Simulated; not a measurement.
A user runs the unnamed code on the (101) slab of NbP (cut from a parent of space group no. 109; 24 atoms in the cell) and asks whether the run is sound. The aim is a self-consistent single point with DFT, PBE, plane waves, PAW files.

Cell that was meant: a = 3.3833 Å, b = 12.0786 Å, c = 22.8433 Å, α = 90.00°, β = 90.00°, γ = 90.00°.

Part of the input:

Unnamed-code input:
```yaml
basis:
  ecutwfc: 420.0 eV
kpoints:
  mp_grid: { grid: [2, 1, 1] }
hamiltonian:
  xc: pbe
  pseudopotentials: { paw: { folder: ./paw }, kind: paw }
scf:
  occupations: { method: fermi_dirac, width: 0.001 eV }
output:
  forces: true
  eigenvalues: true
```

Output, abridged:

```
WARN dft: RAYON_NUM_THREADS=1 ignored (pool sized by the plan → 1); use --threads N
Pseudopotentials: kind: paw
   [... lines left out ...]
Bands: 132, of which v1, the nominal top of the filled ones, is band 108 counted from 1 (107 counted from 0)
Symmetry: 4 space group operations
Space group: Cm (ITA 8), of the structure as read, at distance tolerance 9.8e-5 Å
k-points: 2
Initial density: superposition of atomic densities (neutral atoms: chi_scale 0, normalization atom)
Initial wavefunctions: pseudopotential atomic-orbital guess
Eigensolver: davidson
Functional: x = pbe(κ = 0.804, μ = 0.2195149727645171), c = pbe(β = 0.06672455060314922)
SCF iter   1: F=—  HF=-63726.682607 eV  |F-HF|=—  |Δ(HF+E_count)|=         —  Δρ=6.32e-2  dr2=1.11e2  ethr=3.10e-3  ⟨swp⟩=9.0  Hψ=1388  notcnv=0  defer=5
all-band conjugate gradients solve this SCF's bands
preconditioner: auto → LDOS
SCF iter   2: F=—  HF=-63707.679738 eV  |F-HF|=—  |Δ(HF+E_count)|=    1.90e1  Δρ=5.71e-2  dr2=5.20e1  ethr=3.10e-3  ⟨swp⟩=4.0  Hψ=646  notcnv=0  defer=32
   [... lines left out ...]
SCF iter  52: F=—  HF=-63706.221979 eV  |F-HF|=—  |Δ(HF+E_count)|=   7.76e-9  Δρ=1.01e-6  dr2=5.33e-8  ethr=4.63e-11  ⟨swp⟩=4.0  Hψ=876  notcnv=0
SCF iter  53: F=-63706.221979 eV  HF=-63706.221979 eV  |F-HF|=1.14e-9  |Δ(HF+E_count)|=   4.79e-9  Δρ=1.80e-7  dr2=1.09e-9  ethr=2.47e-11  ⟨swp⟩=3.0  Hψ=721  notcnv=0
SCF iter  54: F=-63706.221979 eV  HF=-63706.221979 eV  |F-HF|=1.06e-9  |Δ(HF+E_count)|=  1.46e-11  Δρ=1.82e-7  dr2=1.12e-9  ethr=1.00e-12  ⟨swp⟩=2.0  Hψ=771  notcnv=0
SCF 1 converged in 54 iterations: F = -63706.221979 eV  dr2 = 1.12e-9
Free energy (F): -63706.221979 eV
Internal energy: -63706.220181 eV  (E = F + TS)
E sigma→0 (E₀):  -63706.221080 eV
Entropy (-TS):   -0.001798 eV (-0.075 meV/atom)
Fermi energy:    3.614948 eV
--- Forces (eV/Å), atoms counted from 1 ---
  atom   1  Nb     0.00000000    -1.48236225     1.21073624
  atom   2  Nb     0.00000000     0.90630686     0.42401444
  atom   3  Nb     0.00000000    -1.48236225     1.21073624
  atom   4  Nb     0.00000000     0.90630686     0.42401444
  atom   5  Nb     0.00000000    -0.09059541    -0.10010907
  atom   6  Nb    -0.00000000    -0.49000574    -0.10032118
  atom   7  Nb     0.00000000    -0.09059541    -0.10010907
   [... lines left out ...]
  atom  24  P      0.00000000     0.12757813     0.37434446
--- Stress (GPa, compression-positive) ---
       -4.381922       0.000000       0.000000
        0.000000      -4.903180       0.607460
        0.000000       0.607460      -2.293872
  P = ⅓ Tr σ = -3.8597 GPa (-38.597 kbar)
  The stress holds the Pulay correction. Without it, at fixed plane waves, as pw.x and ABINIT print it: P = -3.8660 GPa
```

Is this run sound? If not, what is wrong?

The run is not sound. The fault is a very narrow smearing on a coarse mesh in a metal. With few k-points and almost sharp occupations, levels near the Fermi level switch between full and empty, and the Fermi surface is badly sampled. To fix it, use a denser mesh with a moderate width. The run converged in 54 iterations without an error; against the sound input the free energy goes up by 80.4 meV/atom and the largest force goes from 1.657 to 2.018 eV/Å. Not all of the rise in free energy is an error of sampling: the wider smearing of the sound input itself lowers E − TS, with −TS at -0.98 eV per cell against -0.002 eV here.

The sound input it was made from differs as follows (other fixes are possible):
```diff
-  mp_grid: { grid: [2, 1, 1] }
+  mp_grid: { grid: [7, 2, 1] }
-  occupations: { method: fermi_dirac, width: 0.001 eV }
+  occupations: { method: fermi_dirac, width: 0.136 eV }
```

With that input, the run converged in 12 iterations: free energy E − TS (on the zero of these files) -63708.1526 eV; Fermi level (on the code's own zero) 3.52 eV; pressure averaged over the cell with its vacuum -3.96 GPa; largest force (vector length) 1.657 eV/Å (DFT, PBE, plane waves, PAW files).

On the sound input: the starting cell comes from a database of computed structures (which also holds hypothetical and non-ambient phases and stackings), without a prior relaxation at this level. The slab is cut from that crystal, and its faces are unrelaxed. Its lattice was rescaled in the plane by a random factor within 2.5 % of one. Spin polarisation is off. The two faces of this cut differ, and no dipole correction was used. Forces in this geometry exceed 1 eV/Å.
